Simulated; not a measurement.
O on monolayer 1H WS2, one in a 3x3 cell, energies for each (79.2 Å²). Energies are against ½ O2(g), without zero-point or thermal terms; each row is named by its start.

Host crystal: monolayer 1H WS2, with a band gap (PBE, scalar-relativistic without spin-orbit coupling).

Method: PBE (plane waves to 420 eV, PAW).

Slab: 28 atoms; k 2x2x1, smearing 0.01 eV, dipole-corrected; 1 atoms held, the rest relaxed; each run with such symmetry as its start has; spin-polarised, no spin-orbit, no U, no dispersion correction.

A negative adsorption energy means that the adsorbate is more stable on the surface than in its reference. Starts that drift may end in the same place. The hollow start left the hollow and ended between two S atoms, in a spin-triplet state (2 μB) with a mirror plane kept, so it may be a saddle and its energy isn't that of O in the hollow. Heights count from the host atoms within 0.3 Å of the top one.

```tsv
starting site	E_ads (eV)	height (Å)	nearest host atom (Å)	bonded to	change of the vacuum step (eV)	lateral drift (Å)	moment (μB)
top S	-0.33	1.40	S 1.49	S	0.53	0.0	0.0
over W at depth 1.6 Å	1.05	0.46	S 1.58	S + W	0.05	0.8	0.0
hollow S-S-S	2.61	1.41	S 2.06	2 S	0.42	0.7	2.0
bridge S-S (span 3.2 Å)	-0.33	1.40	S 1.49	S	0.54	1.6	0.0
```
